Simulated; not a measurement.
System: Nb₂O₅ (C2/m, No. 12, 7 atoms in the cell; start mp-1595). Method: LDA (plane waves, PAW).

Numerical settings: plane-wave cutoff 500 eV, 10×10×10 k mesh, gaussian smearing 0.02 eV, no spin polarisation, scalar-relativistic PAW data made under PBE.

Cell (relaxed at this level):

```cif
data_Nb4O10
_chemical_formula_sum 'Nb4 O10'
_space_group_name_H-M_alt 'C2/m'
_space_group_IT_number 12
_space_group_name_Hall '-C 2y'
_cell_length_a 12.80707
_cell_length_b 3.79528
_cell_length_c 3.90654
_cell_angle_alpha 90.000
_cell_angle_beta 90.600
_cell_angle_gamma 90.000
loop_
_atom_site_label
_atom_site_type_symbol
_atom_site_symmetry_multiplicity
_atom_site_Wyckoff_symbol
_atom_site_fract_x
_atom_site_fract_y
_atom_site_fract_z
_atom_site_occupancy
Nb1 Nb 4 i 0.14666 0.00000 0.05711 1
O1 O 4 i 0.14964 0.00000 0.51572 1
O2 O 2 a 0.00000 0.00000 0.00000 1
O3 O 4 i 0.18509 0.50000 0.00373 1
```
(The calculation used a cell of 7 atoms; values per cell refer to that cell.)

Q: Estimate the band gap that the calculation returns.

A: 
- band gap = 2.05 eV (on the SCF k mesh)

Note: the relaxation could not lower the start's symmetry, so the cell can be a saddle point above a distorted one.

Spin–orbit coupling is not included.

Static lattice: no zero-point or thermal effects.

Computing time: about 6 core-minutes (a rough figure).

A start named mp-… is a Materials Project structure, which need not be a measured phase.
